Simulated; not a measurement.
The (11-1) surface of monoclinic HfO2 in its 1x1 cell (cut with top plane 2 O, bottom plane 2 O), relaxed from an ideal cut (the real face may reconstruct), outermost plane spacing 0.17 Å in the ideal cut (one of several cuts of this face), with 1 Hf a cell over the bulk's ratio, from a spin-polarised start

All values below come from PBE (plane waves to 420 eV, PAW).

Model: 46-atom slab, Hf16O30, 11.3 Å thick at the start, 4x4x1 mesh, Fermi-Dirac 0.025 eV, dipole correction, all atoms relaxed; start symmetry kept, larger cells not searched; spin-polarised from one start with parallel moments (other orders not tried), no spin-orbit, no U. The starting moment vanished.

```yaml
ionisation potential (bulk valence edge below the top vacuum level): 7.21 eV
electron affinity (the ionisation potential less the bulk band gap): 3.17 eV
gap_of_the_slab_on_its_k_mesh: 0.28 eV
highest_filled_level_below_the_top_vacuum_level: 3.26 eV
energy_released_by_relaxation: 1.42 eV
magnetic_moment_of_the_cell: 0.00 μB
cost: roughly 4 core-hours
```
